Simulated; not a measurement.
An input for fluorite-type NiSi2 (0 0 1) on Si0.75Ge0.25, ordered (0 0 1), half a monolayer of S at both interfaces (film strained to the substrate, faces as cut):

Input:
```yaml
crystal:
  lattice:
    - [5.532354268, 0.003178705, -0.055172518]
    - [0.000045306, 5.53212359, 0.227191638]
    - [1.600487021, -1.016301539, 28.146835138]
  atoms:
    - { symbol: Ge, position: [0.995282298, 0.107118161, 0.099589945] }
    - { symbol: Si, position: [0.485967705, 0.61439078, 0.103174615] }
    - { symbol: Ge, position: [0.561082632, 0.129756529, 0.000393253] }
    - { symbol: Si, position: [1.027215219, 0.608077443, 0.003683353] }
    - { symbol: Si, position: [0.274565844, 0.362819129, 0.051776973] }
    - { symbol: Si, position: [0.749599238, 0.841254037, 0.052197647] }
    - { symbol: Ge, position: [0.950948334, 0.101477034, 0.298588061] }
    - { symbol: Si, position: [0.439314092, 0.611401874, 0.296775084] }
    - { symbol: Si, position: [0.733508916, 0.364929094, 0.149256711] }
    - { symbol: Si, position: [0.22734628, 0.857826595, 0.151672049] }
    - { symbol: Ge, position: [0.473219551, 0.112056545, 0.199522462] }
    - { symbol: Si, position: [0.965992832, 0.606870863, 0.199543663] }
    - { symbol: Si, position: [0.20634459, 0.362623258, 0.248417638] }
    - { symbol: Si, position: [0.707948562, 0.852108317, 0.248775262] }
    - { symbol: Ge, position: [1.007872517, 0.001928269, 0.49823206] }
    - { symbol: Si, position: [0.328822088, 0.681827566, 0.482423528] }
    - { symbol: Si, position: [0.679985072, 0.365107456, 0.343532183] }
    - { symbol: Si, position: [0.188523033, 0.844882664, 0.349805151] }
    - { symbol: Ge, position: [0.436505772, 0.115842313, 0.396211137] }
    - { symbol: Si, position: [0.908367217, 0.593025614, 0.395251183] }
    - { symbol: Si, position: [0.14900598, 0.350051447, 0.444383147] }
    - { symbol: Si, position: [0.677662077, 0.857224167, 0.446016336] }
    - { symbol: Ni, position: [0.698793412, 0.239205933, 0.737827594] }
    - { symbol: Ni, position: [0.196322926, 0.733643983, 0.738346024] }
    - { symbol: Ni, position: [0.226222746, 0.234698398, 0.64537585] }
    - { symbol: Ni, position: [0.724425287, 0.736878916, 0.644325881] }
    - { symbol: Ni, position: [0.662129184, 0.240770874, 0.921286415] }
    - { symbol: Ni, position: [0.141644514, 0.721347025, 0.922232763] }
    - { symbol: Ni, position: [0.180354371, 0.229019511, 0.830380057] }
    - { symbol: Ni, position: [0.675991653, 0.736544964, 0.828855435] }
    - { symbol: Si, position: [-0.035431594, 0.485243985, 0.690120957] }
    - { symbol: Si, position: [0.462819434, 0.981187686, 0.690777721] }
    - { symbol: Si, position: [0.458546194, 0.490188105, 0.691966669] }
    - { symbol: Si, position: [-0.040527915, 0.98821725, 0.690684699] }
    - { symbol: Si, position: [0.572504969, 0.408793124, 0.599039836] }
    - { symbol: Si, position: [0.053941323, 0.92533538, 0.58792483] }
    - { symbol: Si, position: [0.005628067, 0.48336539, 0.59792544] }
    - { symbol: Si, position: [0.491709949, 0.977104349, 0.598364072] }
    - { symbol: Si, position: [0.914656765, 0.482338582, 0.877184452] }
    - { symbol: Si, position: [0.417817662, -0.019967965, 0.880001064] }
    - { symbol: Si, position: [0.41566918, 0.482941083, 0.880379597] }
    - { symbol: Si, position: [0.90824937, -0.017287955, 0.879264697] }
    - { symbol: Si, position: [0.436719697, 0.484408818, 0.785509148] }
    - { symbol: Si, position: [0.937892527, 0.986839657, 0.784541954] }
    - { symbol: Si, position: [0.938419178, 0.482767967, 0.784876328] }
    - { symbol: Si, position: [0.437784843, 0.984812563, 0.784064373] }
    - { symbol: S, position: [0.495795714, 0.403980426, 0.525271042] }
    - { symbol: S, position: [1.183788836, 0.958006436, 0.983409518] }
basis:
  ecutwfc: 500
  ecutrho_ratio: 4
  xc_grid: 4
kpoints:
  mp_grid: { grid: [5, 5, 1] }
hamiltonian:
  xc: r2scan
  dispersion: none
  pseudopotentials: { kind: paw }
scf:
  n_extra_bands: 47
  occupations: { method: fermi_dirac, width: 0.05 }
  convergence: { dr2_threshold: 0.000000001 }
output:
  eigenvalues: true
```

Computed with r2SCAN (plane waves to 500 eV, PAW). Spin–orbit coupling is left out; the runs are not spin-polarised. Its k-point mesh 5×5×1, Fermi–Dirac width 0.05 eV.

Write the closing report of this run, without the band table and long remarks, to eight decimals at most.


```
SCF converged after 39 iterations
Free energy (F): -94844.827492 eV
Harris-Foulkes:  -94844.827492 eV  (|F-HF|=6.98e-10)
Internal energy: -94844.785221 eV  (E = F + TS)
E sigma→0 (E₀):  -94844.806356 eV
Entropy (-TS):   -0.042271 eV (-0.881 meV/atom)
Fermi energy:    8.304466 eV
--- Per-component energies (eV) ---
  E_band       = -4580.067164
  E_kinetic    = 4450.945225
  E_local      = -122558.730496  (includes V_loc(G=0)·N_el)
  E_nonlocal   = 8441.775974
  E_hartree    = 57278.860025
  E_xc         = -2887.688772
  E_vxc        = -3150.017821  (∫ρ·V_xc dr)
  E_paw        = -43176.876490  (= ΣΔE_a)
  E_vpaw       = -6491.480586  (= ΣTr[D̂ρ^β])
  E_aug_tail   = 0.002164  (compensation charges beyond the density's cutoff)
  E_vtau       = 169.722927  (kinetic-family band-sum trace: ∫τ·v_τ [+ j·A + Jᵃ·Aᵃ] dr)
  E_ewald      = 3618.507682
  E_core_change = -11.580532  (= ΣΔE_core)
  E_smearing   = -0.042271  (= −TS)
  E_closure    = 0.000000  (closes the sum)
  Σ components = -94844.827492   (vs F -94844.827492, Δ=0.00e0)
```

Cost: about 19 core-minutes (a rough figure).
